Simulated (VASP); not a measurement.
**GaP: transverse stress against strain**

GaP (zinc blende, F-43m, 19.574 Å³/atom and stress up to 0.16 GPa in the relaxed cell, cube axes along x, y and z) under an equal strain ε along x and y, with z held. LDA in VASP (plane waves, PAW), 480 eV, 10×10×10 Γ-centred mesh, Gaussian smearing 0.05 eV; ions are relaxed, or left where forces stay under 0.02 eV/Å, within the symmetry of each cell. Stress is positive for a compressed cell.

Here s stands for strain and y for stress zz.

| strain (%) | stress zz (GPa) |
|---|---|
| -3.00 | ? |
| -1.50 | 2.27 |
| -1.00 | 1.53 |
| -0.50 | 0.83 |
| 0.00 | 0.16 |
| 0.50 | -0.47 |
| 1.00 | -1.06 |
| 1.50 | -1.62 |

Problem. Fit y against s with a straight line, and predict the withheld value at s = -3.00.

Solution. Means: s 0, y 0.234. About the means, the sum of products is -9.0750 and the sum of squares of s is 7.0000; the slope is their ratio. Least squares gives y = 0.234 - 1.2964·s. Residuals (row less fit): 0.091, 0.000, -0.052, -0.074, -0.056, 0.002, 0.091; standard error 0.075 (degrees of freedom: 5). The slope gives the elastic constant 2C12 = 130 ± 3 GPa (± standard error of the fit, which holds the terms cut off). At the withheld row, y = 0.234 - 1.2964 × (-3.0) = 4.123 GPa. The calculation gives 4.76 GPa, 0.637 GPa above the prediction (10.0 % of the range of y in the table). The row lies outside the fitted rows, so this is an extrapolation. From the scatter of the fitted rows alone, a prediction at this place has a standard error of 0.116 GPa, so the miss is 5.5 times that.

A polynomial of degree 2 through the 12 other runs of the series gives 4.72 there, so most of the miss is curvature that the fit leaves out. Rows are the converged runs of the series near zero and its far end, less any whose ions stayed unrelaxed beside relaxed ones; series whose fitted rows scatter by over a few per cent of the range, as at a crossing or softening among them, aren't shown in this form. Most that stay on the fit to the last digits aren't either.
